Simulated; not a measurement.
# Response to strain in K2Te

Start from K2Te in the anti-fluorite structure (space group Fm-3m, No. 225; a = 8.091 Å). Axes: x, y, z lie along the cube axes.

Strains are applied to the cell and any free atomic positions relax.

Computed with Kohn–Sham DFT with the PBEsol functional, run with PAW and 420 eV plane waves, spin-orbit coupling left out.

Notes on the quantities. energy relative to the base: free energy F.

| change | smallest direct gap | shortest interatomic distance | gap character | band gap | energy relative to the base |
|---|---|---|---|---|---|
| base | 2.23 eV | 3.503 Å | – | 2.16 eV | 0 meV/atom |
| tensor shear ε_xy = +1.71 % | 2.19 eV | 3.480 Å | indirect, Y₀ → Γ | 2.13 eV | +1.1 meV/atom |
| tensor shear ε_xy = +0.29 % | 2.22 eV | 3.499 Å | indirect, S → Γ | 2.16 eV | 0.0 meV/atom |
| tensor shear ε_xy = +1.14 % | 2.21 eV | 3.488 Å | indirect, Y₀ → Γ | 2.14 eV | +0.5 meV/atom |
| tensor shear ε_xy = +0.57 % | 2.22 eV | 3.495 Å | indirect, S → Γ | 2.15 eV | +0.1 meV/atom |
| tensor shear ε_xy = +1.43 % | 2.20 eV | 3.484 Å | indirect, Y₀ → Γ | 2.14 eV | +0.8 meV/atom |
| tensor shear ε_xy = +2.00 % | 2.18 eV | 3.475 Å | indirect, Y₀ → Γ | 2.12 eV | +1.5 meV/atom |
| tensor shear ε_xy = +0.86 % | 2.21 eV | 3.492 Å | indirect, Y₀ → Γ | 2.15 eV | +0.3 meV/atom |

With Te present, leaving out spin-orbit coupling can change the band edges. No phonon test of stability was made. k-point labels follow each cell's own Brillouin zone.
